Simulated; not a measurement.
zinc blende HgS, (110) cell, strained to InP (HgS held in this type, which need not be the stable form; held in plane at the lattice of InP): strain -0.52 and -0.60 % in plane, +0.56 % along the normal after relaxing.

```yaml
crystal:
  lattice:
    - [4.21475, 0.00000, 0.00000]
    - [0.00000, 5.95575, 0.00000]
    - [0.00000, 0.00000, 4.26045]
  atoms:
    - { symbol: Hg, position: [0.00000, 0.99864, 0.00000] }
    - { symbol: S, position: [0.50000, 0.25136, 0.00000] }
    - { symbol: Hg, position: [0.50000, 0.49864, 0.50000] }
    - { symbol: S, position: [0.00000, 0.75136, 0.50000] }
```

Levels used, each named beside its values: PBE (plane waves to 420 eV, PAW); PBE with spin-orbit coupling (plane waves to 420 eV, PAW); HSE06 (plane waves to 420 eV, PAW). Geometries and values that name no level are of the first. Values not marked SOC have no spin–orbit coupling. Its k-point mesh 7×5×7, Fermi–Dirac width 0.01 eV. HSE06 ran on meshes of its own (5×4×5); its edges and gaps are taken over the mesh and over extra points off it, mostly where PBE has its edges.

All levels ran on one geometry.

```json
[
 {"level": "PBE", "mesh": "7×5×7", "gap (eV)": "under 0.05", "valence edge over the mean potential (eV)": "–", "conduction edge (eV)": "–"},
 {"level": "HSE06", "mesh": "5×4×5", "gap (eV)": "0.31", "valence edge over the mean potential (eV)": "1.49", "conduction edge (eV)": "1.80"},
 {"level": "PBE+SOC", "mesh": "7×5×7", "gap (eV)": "under 0.05", "valence edge over the mean potential (eV)": "–", "conduction edge (eV)": "–"}
]
```
